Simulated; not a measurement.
Gap of a free triangular strip chain of Pb atoms at two levels, both on one geometry.

Levels: PBE (plane waves to 420 eV, PAW); PBE with spin-orbit coupling. Unmarked values and the geometry are of the first. Mesh 1×1×96. No spin polarisation, so a magnetic state wasn't tested. It repeats along c; a and b span vacuum. A hypothetical model. It keeps the symmetry and period of its start, so it need not be a minimum against all distortions. Pairing along the axis, which can open a gap, is among the distortions not tried. Values not marked SOC lack spin–orbit coupling.

| level | gap (eV) |
|---|---|
| PBE | none (bands cross between two k-points of the mesh) |
| PBE+SOC | [?] |

Task: What belongs in the gaps?

Result: 
- PBE+SOC, gap (eV): 0.61
